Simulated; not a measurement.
## Effect of Te → Sn on TiTe2

The parent structure is TiTe2 in the CdI2 type structure (space group P-3m1, No. 164; a = 3.7840 Å, c = 6.6016 Å; layered, stacked along the Cartesian z axis).

Now apply this change: full substitution Te → Sn, then cell and atoms are relaxed.

Method: plane-wave PAW DFT at the r2SCAN+rVV10 level (unnamed code 500 eV), spin-orbit coupling left out. Settings: 16×16×7 k-points, 0.05 eV Fermi–Dirac smearing, for the changed cell.

```json
[
 {"quantity": "volume per atom", "base": "27.29 Å³", "changed": "21.49 Å³", "shift": "-5.80 Å³"},
 {"quantity": "density", "base": "6.15 g/cm³", "changed": "7.35 g/cm³", "shift": "+1.20 g/cm³"},
 {"quantity": "c/a ratio", "base": "1.745", "changed": "2.188", "shift": "+0.443"},
 {"quantity": "space group", "base": "P-3m1 (No. 164)", "changed": "P-3m1 (No. 164)", "shift": "–"},
 {"quantity": "shortest interatomic distance", "base": "2.765 Å", "changed": "2.903 Å", "shift": "+0.1375 Å"},
 {"quantity": "band gap", "base": "zero", "changed": "zero", "shift": "–"}
]
```

No phonon test of stability was made. As relaxed here, TiSn2 is a hypothetical phase, not in the database extracts checked. All final runs are without spin polarisation. TiSn2 changed shape or symmetry markedly on relaxing and may have left the parent's structure type. TiSn2 has a moderate density of states at the Fermi level (0.62 states/eV per atom, against 0.38 in TiTe2), which alone does not point to magnetism; these non-spin-polarised runs do not rule it out either.
